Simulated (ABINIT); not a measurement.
## A short convergence ladder for Sn (I4/mmm, 1 atom in the cell)

```
Sn
1.0
   -2.02310     2.02310     1.65578
    2.02310    -2.02310     1.65578
    2.02310     2.02310    -1.65578
Sn
1
Direct
  0.00000   0.00000   0.00000
```

Base method: LDA (PW92), norm-conserving pseudopotentials (PseudoDojo nc-sr-04 LDA standard) (plane waves; ABINIT 10.0.3).

Base settings: pseudos = [Sn.upf]; ecut = 72 Ry; ixc = 7; occopt = 7; tsmear = 0.00367493 Ha; ngkpt = 6 6 6; nshiftk = 1; shiftk = 0 0 0; potentials = PseudoDojo nc-sr-04 LDA standard; nband = 12.

Core times come from one kind of shared machine, to one figure; runs under 30 s give none.

**The size of a vacancy's supercell**

On Sn (I4/mmm, 2 atoms in the cell), and larger cells.

Steps: 2 x 1 x 1 supercell, one Sn atom taken out, nothing relaxed; 2 x 2 x 1 supercell, one Sn atom taken out, nothing relaxed; and so on, with the mesh thinned in proportion.

Only quantities that move along the ladder and can be compared are tabulated.

| atoms | unrelaxed vacancy energy (eV) | core time / last (rough) |
|---|---|---|
| 2 | 0.872 | 0.1 |
| 4 | 0.531 | 0.5 |
| 8 | 0.731 | 1 |

Smallest size that holds the unrelaxed vacancy energy within 0.1 eV: not settled: the last two steps still differ by 0.20 eV, over half the tolerance, so the ladder does not show it. The k-mesh (6 x 6 x 6 for the one-atom cell) is coarse for a metal and its density was not varied, so part of the scatter may come from the mesh and not from the size.

On the base run: the starting cell comes from a database of computed structures (which also holds hypothetical and non-ambient phases and stackings), without a prior relaxation at this level. Its lattice was rescaled by up to half a per cent.
